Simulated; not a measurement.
# Li on the 1x1 (110) surface of rutile TiO2 (cut with top plane O), one in a 1x1 cell, started at the site 'over O at depth 1.2 Å'

Host crystal: rutile TiO2, with a band gap (PBE, scalar-relativistic without spin-orbit coupling).

The numbers are results of PBE (plane waves to 420 eV, PAW), not measurements.

Set-up: 25 atoms, 12.7 Å thick at the start under the adsorbate; mesh 8x3x1; 0.01 eV smearing; dipole correction on; 12 atoms held, the rest relaxed; held to the start's symmetry, so lower structures may exist; spin-polarised, ending with about 0.8 μB a cell, a value that depends on the mesh; orders that need a larger cell were not tried, no spin-orbit, no U, no dispersion correction. The slab shows no gap over 0.04 eV on its mesh. At the end it is bonded to 3 O + Ti. In PBE it is, or lies within 0.03 eV of, the lowest of the starts that converged.

```yaml
adsorption energy against an atom of bcc Li: -67 kJ/mol
work_function_of_the_top_face: 1.88 eV
change_of_the_step_from_the_bottom_to_the_top_vacuum_level_against_the_clean_slab: -3.36 eV
energy_released_by_relaxation: 1.06 eV
height of the binding atom over the mean of the host atoms within 0.3 Å of the top one: 0.663 Å
nearest_host_atoms_of_the_binding_atom: O at 1.93 Å, O at 1.95 Å, Ti at 2.37 Å
largest_move_of_a_host_atom: 0.22 Å
caution: the clean host was not checked against rearrangement in a larger or rattled cell
note: in the relaxation the adsorbate left its starting site by 0.8 Å
cost: roughly 50 core-minutes
```

A negative adsorption energy means that the adsorbate is more stable on the surface than in its reference.
